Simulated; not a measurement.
The parent structure is TaN in the rock salt structure (space group Fm-3m, No. 225).

```yaml
crystal:
  lattice:
    - [0.00000, 2.20852, 2.20852]
    - [2.20852, 0.00000, 2.20852]
    - [2.20852, 2.20852, 0.00000]
  atoms:
    - { symbol: N, position: [0.00000, 0.00000, 0.00000] }
    - { symbol: Ta, position: [0.50000, 0.50000, 0.50000] }
```

Cartesian axes are those of the cell as printed.

The values are results of DFT with PBE, PAW potentials and a 420 eV plane-wave cutoff, scalar-relativistic without spin-orbit coupling, not measurements.

For the base:

| Property | Value |
|---|---|
| Pressure | 0.0 GPa |
| Shortest interatomic distance | 2.209 Å |

It is then changed as follows: uniaxial strain ε_yy = −1.83 %, all other strain components held at zero; the atoms relax in the strained cell.

Question: How does this affect the pressure?

Answer: The pressure (mean of the normal stresses, compression positive) goes from zero to 6.6 GPa.

Question: How does this affect the energy relative to the base?

Answer: The energy rises by 8.5 meV/atom.

Question: What happens to the shortest interatomic distance?

Answer: The shortest interatomic distance falls by 0.0404 Å to 2.168 Å.

Without a gap, meshes like the base's 18×18×18 leave anisotropic stresses uncertain by several tenths of a GPa, and small strain energies with them. Stability against distortions was not tested. The final runs are not spin-polarised. This is not the structure that TaN has at room temperature and ambient pressure.
